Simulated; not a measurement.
Consider NaCl in the rock salt structure (space group Fm-3m, No. 225).

```yaml
crystal:
  lattice:
    - [0.00000, 2.84777, 2.84777]
    - [2.84777, 0.00000, 2.84777]
    - [2.84777, 2.84777, 0.00000]
  atoms:
    - { symbol: Na, position: [0.00000, 0.00000, 0.00000] }
    - { symbol: Cl, position: [0.50000, 0.50000, 0.50000] }
```

Cartesian axes are those of the cell as printed.

Calculations: DFT with PBE, PAW potentials and a 420 eV plane-wave cutoff, no spin-orbit coupling.

Before the change:

```
Quantity            Value
---------------  --------
Volume per atom  23.09 Å³
```

It is then changed as follows: tensile biaxial strain of 2.50 % in the plane normal to [001], as in epitaxy on a mismatched substrate; the out-of-plane cell vector and the atoms relax.

Q: What happens to the volume per atom?

A: The volume per atom increases by 0.883 Å³ to 23.98 Å³.

Whether these cells are dynamically stable was not tested.
